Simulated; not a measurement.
Take CuI in the zinc blende structure (space group F-43m, No. 216; a = 5.939 Å) as the base.

One thing is altered: cell and atoms relaxed at a pressure of 15 GPa.

Levels (PAW): PBEsol (420 eV, no spin-orbit coupling); r2SCAN (500 eV, spin-orbit coupling left out).

The geometry is relaxed with PBEsol.

```
Item                              Value
--------------------------  -----------
PBEsol gap character        direct at Γ
PBEsol smallest direct gap      1.78 eV
PBEsol band gap                 1.78 eV
```

With r2SCAN at the same geometry, the gap character changes from direct at Γ to indirect, Γ → X; the smallest direct gap goes up by 0.694 eV to 2.48 eV; the band gap increases by 0.61 eV to 2.39 eV.

Single points use the geometry relaxed with PBEsol. Their cutoffs differ, which shifts pressures a little. With I present, leaving out spin-orbit coupling can change the band edges. Load acts through the strain it causes; cell and atoms are relaxed under it. Whether these cells are dynamically stable was not tested. Tetrahedral semiconductors of this kind turn to denser phases somewhere between about 1 and 50 GPa; those were not computed, so compressed cells here can lie past the real transition. All final runs are without spin polarisation.
